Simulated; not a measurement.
# HgTe with two functionals, pressure 2.1 GPa

The reference is HgTe in the zinc blende structure (space group F-43m, No. 216; a = 6.651 Å).

(Cell as relaxed with PBE.)

Levels (PAW, earlier PAW set): PBE (420 eV, without spin-orbit coupling); r2SCAN (500 eV, no spin-orbit coupling).

Each level relaxes its own structure.

```
base                         PBE       r2SCAN
-------------------  -----------  -----------
volume per atom         36.77 Å³     35.50 Å³
lattice parameter a  12.568 bohr  12.422 bohr
band gap                    zero         zero
```

Modification: a hydrostatic pressure of 2.1 GPa.

```
quantity                     PBE  r2SCAN
-------------------  -----------  ------
lattice parameter a  12.346 bohr       ?
band gap                    zero       ?
```

Task: Predict the r2SCAN column.

Result: 
- lattice parameter a, r2SCAN: 12.231 bohr
- band gap, r2SCAN: zero

PBE's lattice parameter a lies 0.115 bohr above r2SCAN's (0.9 %); the two agree on the band gap. Neither level is exact; r2SCAN is the comparison here, not a measurement.

With Hg and Te present, leaving out spin-orbit coupling can change the band edges. Load acts through the strain it causes; cell and atoms are relaxed under it. Stability against distortions was not tested. Real HgTe turns from zinc blende to the denser cinnabar phase below 2.1 GPa; that phase was not computed, so the compressed cell here lies past the real transition. All final runs are without spin polarisation. The zero gap is a property of the material: zinc blende HgTe is a semimetal with inverted bands, whose filled and empty states touch at Γ by symmetry.
